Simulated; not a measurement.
Consider PbI₂ in the CdI2 type structure (space group P-3m1, No. 164; a = 4.5599 Å, c = 7.0539 Å). Axes: x lies along a and z along c of the hexagonal cell.

The values are results of plane-wave PAW DFT at the r2SCAN+rVV10 level (unnamed code 500 eV), no spin-orbit coupling, not measurements.

For the base:

- Pressure: 0.00 GPa

It is then changed as follows: biaxial strain −0.34 %, plane normal [001], relaxed out of plane (Cartesian); in-plane vectors clamped, the third vector and the atoms free.

Estimate the effect on the pressure.

The pressure (mean of the normal stresses, compression positive) goes from zero to 0.07 GPa.

Predict the new out-of-plane strain.

The out-of-plane strain is +0.31 %.

Whether these cells are dynamically stable was not tested.
